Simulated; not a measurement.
This concerns the energy of Al16O32Si4 over its parted end members. Reaction: 1/8 Al20SiO32 (P1) + 1/8 Al12Si7O32 (Cm) → Al4SiO8 (P1). A negative value means that the right-hand side lies lower. The value is per atom of the right-hand side.

Al4SiO8 (P1), 52 atoms in the cell; this is a structure built by hand that this text hasn't matched to a measured one, k-point mesh 4×4×4 on the run's own vectors.
```yaml
crystal:
  lattice:
    - [7.87856, -0.06285, 0.16694]
    - [-0.06289, 7.88384, -0.05110]
    - [0.16673, -0.05097, 7.99060]
  atoms:
    - { symbol: Al, position: [0.11591, 0.13396, 0.13005] }
    - { symbol: Si, position: [0.62995, 0.13322, 0.61821] }
    - { symbol: Al, position: [0.13478, 0.61823, 0.63269] }
    - { symbol: Al, position: [0.62052, 0.63916, 0.12121] }
    - { symbol: Si, position: [0.88212, 0.36592, 0.38228] }
    - { symbol: Si, position: [0.87051, 0.86651, 0.88123] }
    - { symbol: Si, position: [0.36962, 0.37478, 0.87047] }
    - { symbol: Al, position: [0.38704, 0.86384, 0.36783] }
    - { symbol: Al, position: [0.52258, 0.50312, 0.47185] }
    - { symbol: Al, position: [0.24354, 0.75976, 0.00886] }
    - { symbol: Al, position: [0.74933, 0.00064, 0.25091] }
    - { symbol: Al, position: [0.98443, 0.24500, 0.76151] }
    - { symbol: Al, position: [0.50724, 0.02838, 0.01405] }
    - { symbol: Al, position: [0.25994, 0.24338, 0.48305] }
    - { symbol: Al, position: [0.75189, 0.49956, 0.75382] }
    - { symbol: Al, position: [0.97105, 0.49164, 0.02073] }
    - { symbol: Al, position: [0.24854, 0.99927, 0.74878] }
    - { symbol: Al, position: [0.98830, 0.95199, 0.47919] }
    - { symbol: Al, position: [0.25417, 0.49889, 0.25289] }
    - { symbol: Al, position: [0.50986, 0.75869, 0.74209] }
    - { symbol: O, position: [0.24316, 0.26197, 0.25928] }
    - { symbol: O, position: [0.49929, 0.00327, 0.74077] }
    - { symbol: O, position: [0.01633, 0.74378, 0.52070] }
    - { symbol: O, position: [0.74900, 0.50865, 0.98542] }
    - { symbol: O, position: [0.00585, 0.48553, 0.25123] }
    - { symbol: O, position: [0.74649, 0.74612, 0.76239] }
    - { symbol: O, position: [0.47696, 0.24935, 0.97274] }
    - { symbol: O, position: [0.24208, 0.00733, 0.51029] }
    - { symbol: O, position: [0.26396, 0.76167, 0.76364] }
    - { symbol: O, position: [0.48963, 0.50608, 0.25172] }
    - { symbol: O, position: [0.00920, 0.26141, 0.98743] }
    - { symbol: O, position: [0.75398, 0.00824, 0.50556] }
    - { symbol: O, position: [0.00011, 0.00133, 0.75627] }
    - { symbol: O, position: [0.77251, 0.23928, 0.27289] }
    - { symbol: O, position: [0.48890, 0.73428, 0.51681] }
    - { symbol: O, position: [0.24646, 0.50652, 0.99398] }
    - { symbol: O, position: [0.74991, 0.25303, 0.73856] }
    - { symbol: O, position: [0.99204, 0.99957, 0.26082] }
    - { symbol: O, position: [0.48609, 0.77189, 0.97968] }
    - { symbol: O, position: [0.26862, 0.48280, 0.49659] }
    - { symbol: O, position: [0.50002, 0.50612, 0.75153] }
    - { symbol: O, position: [0.25768, 0.73596, 0.23419] }
    - { symbol: O, position: [0.01125, 0.25592, 0.51581] }
    - { symbol: O, position: [0.74886, 0.99622, 0.99365] }
    - { symbol: O, position: [0.73227, 0.77407, 0.24237] }
    - { symbol: O, position: [0.99162, 0.48442, 0.76360] }
    - { symbol: O, position: [0.49724, 0.25417, 0.52074] }
    - { symbol: O, position: [0.25336, 0.99834, 0.98866] }
    - { symbol: O, position: [0.50569, 0.00960, 0.23955] }
    - { symbol: O, position: [0.24216, 0.24928, 0.74309] }
    - { symbol: O, position: [0.00503, 0.74401, 0.97791] }
    - { symbol: O, position: [0.75297, 0.48387, 0.51040] }
```

Al20SiO32 (P1), 53 atoms in the cell; this is a structure built by hand that this text hasn't matched to a measured one, k-point mesh 4×4×4 on the run's own vectors.
```
CELL_PARAMETERS angstrom
      7.98088     0.01316    -0.05044
      0.01310     8.02506     0.10390
     -0.05037     0.10411     7.91732
ATOMIC_POSITIONS crystal
  Al 0.13802 0.11884 0.12509
  Al 0.63360 0.12728 0.62454
  Al 0.12561 0.63069 0.62911
  Si 0.63288 0.61853 0.13102
  Al 0.86502 0.38015 0.37223
  Al 0.87421 0.87595 0.87004
  Al 0.37146 0.37158 0.88094
  Al 0.36262 0.87829 0.37258
  Al 0.47267 0.49268 0.48916
  Al 0.25347 0.74117 0.00994
  Al 0.00868 0.25581 0.74056
  Al 0.50982 0.99637 0.01376
  Al 0.74678 0.50043 0.74917
  Al 0.00555 0.74898 0.25084
  Al 0.01646 0.49220 0.01677
  Al 0.74311 0.76005 0.48656
  Al 0.25325 0.00883 0.74220
  Al 0.49188 0.23901 0.25896
  Al 0.99633 0.01609 0.48130
  Al 0.75552 0.23065 0.01411
  Al 0.49801 0.74803 0.74431
  O  0.27289 0.25040 0.21839
  O  0.49404 0.98862 0.75512
  O  0.98281 0.75718 0.49251
  O  0.74870 0.50562 0.99552
  O  0.98617 0.51481 0.24077
  O  0.73940 0.73909 0.74485
  O  0.51834 0.23603 0.99811
  O  0.23138 0.98506 0.51400
  O  0.26202 0.76295 0.76498
  O  0.51404 0.50218 0.25032
  O  0.98927 0.25756 0.99590
  O  0.76243 0.98551 0.51778
  O  0.01108 0.01021 0.74785
  O  0.73524 0.25977 0.23773
  O  0.50732 0.74672 0.50597
  O  0.24101 0.51568 0.98166
  O  0.75931 0.26435 0.76546
  O  0.00736 0.98700 0.25165
  O  0.50654 0.74576 0.00139
  O  0.25925 0.51565 0.51958
  O  0.51000 0.50868 0.74897
  O  0.23898 0.75501 0.23728
  O  0.97707 0.24286 0.51177
  O  0.74006 0.00405 0.98332
  O  0.75167 0.73909 0.24737
  O  0.98571 0.49598 0.76284
  O  0.51559 0.26462 0.49196
  O  0.26712 0.98040 0.98642
  O  0.49508 0.00318 0.24355
  O  0.23761 0.23655 0.76934
  O  0.00789 0.74094 0.00235
  O  0.73970 0.51687 0.51208
```

Al12Si7O32 (Cm), 51 atoms in the cell; this is a structure built by hand that this text hasn't matched to a measured one, k-point mesh 4×4×4 on the run's own vectors.
```xyz
51
Lattice="7.8684 0.0640 0.0033 0.0640 7.8658 -0.0640 0.0033 -0.0640 7.8684" Properties=species:S:1:pos:R:3 pbc="T T T"
Si     1.0216     1.0104     0.9314
Si     4.9724     1.0104     4.8821
Si     0.9844     4.9948     4.9193
Si     4.8685     4.9190     1.0353
Si     6.8414     2.9710     2.9129
Al     6.9971     6.8741     6.7783
Si     2.9942     2.9071     6.9307
Si     3.0085     6.8130     2.8952
Al     3.8518     3.9276     3.9940
Al     2.0845     5.9983     0.0011
Al     0.1209     1.9570     5.7828
Al     5.8139     4.0519     5.9281
Al    -0.0244     4.0519     0.0899
Al     5.9026     5.9983     3.8192
Al     2.1633    -0.0217     5.8379
Al     3.9155     1.7606     1.9882
Al     0.0659    -0.0217     3.7405
Al     5.8837     1.8025     0.0200
Al     1.9097     3.9276     2.0520
O      2.0483     2.0489     1.7556
O      3.9940     8.0611     5.6829
O      7.8600     5.9574     3.9634
O      5.9628     3.9176     7.8126
O      0.0487     3.7558     1.9527
O      6.0113     5.8009     5.7157
O      4.0260     2.1622     0.0564
O      1.9262    -0.2267     3.9775
O      1.9437     5.8934     5.9121
O      3.8461     3.8290     2.0576
O      7.8685     2.0674     7.7922
O      6.0659     7.8711     3.9773
O      0.1839     0.1180     5.7199
O      5.8474     2.1622     1.8777
O      3.9956     5.8084     3.8167
O      1.9359     3.9483     0.0119
O      5.9832     2.0674     5.9069
O      8.0892     8.1251     1.9131
O      3.8868     5.5840     7.9020
O      1.9661     4.0490     3.9376
O      3.9510     3.7558     5.8551
O      2.0871     5.8084     1.9082
O     -0.1358     1.9639     3.9274
O      6.0087     0.1249    -0.1049
O      5.8701     5.6480     2.0203
O      7.9048     3.9255     5.8706
O      4.1481     2.0489     3.8554
O      1.9298     7.8072     7.7062
O      3.7888     0.0022     2.1149
O      1.9764     1.9639     6.0396
O      0.1880     5.8009    -0.1076
O      5.8919     3.9483     3.9679
```

Plane-wave PAW calculations with the program, its default PAW set, cutoff 420 eV. The structures are at rest with PBE; other levels are single points on them. HSE06 runs on coarser k-point meshes, mended by the PBE difference between the two meshes. Neutral cells; Fermi-Dirac smearing of at most 0.05 eV in the solids, energies taken to zero width. The lattices are those relaxed with PBE, so at other levels the solids can be strained, which adds to the spread. Larger cells are relaxed from a start prepared with the learned potential CHGNet, on a coarser mesh till forces fall under 0.03 eV/Å, which some starts already meet. A dispersion term (D3(BJ), or D4 for r2SCAN) was computed beside these levels and is taken off wherever the name lacks it. Nuclei at rest; no vibrational terms. The structures are the rest points that the relaxations reached, not proven lowest.

Estimate the value that PBE returns for this input.

28 meV/atom, for 1/8 Al20SiO32 (P1) + 1/8 Al12Si7O32 (Cm) → Al4SiO8 (P1).

List the value at the remaining levels and say how far they part.


```json
[
 {"Functional": "HSE06", "value (meV/atom)": "30", "less PBE": "2"}
]
```

The levels shown span only 2 meV/atom, too little to tell them apart.
